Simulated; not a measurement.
# SnWO4 (P2₁3, No. 198, 24 atoms in the cell; start mp-17844; a measured phase of this formula has another space group): smallest direct gap on the k points sampled by level of theory

No measured value is used here.

```tsv
level (code)	value (eV)
LDA	3.63
PBEsol	3.64
PBEsol+SOC	3.45
r²SCAN	3.92
r²SCAN+SOC	3.74
```

Computed values are for a static lattice. Spin–orbit coupling is included only where a level's name says +SOC; with heavier elements it mostly lowers gaps and can invert bands.  Values are at the PBEsol cell. Cutoffs and k meshes differ between the levels. The program's density-functional and Hartree–Fock values are scalar-relativistic unless marked +SOC, with PAW data made under PBE.

A start named mp-… is a Materials Project structure, which need not be a measured phase.

The program is a quantum-chemistry and plane-wave code.
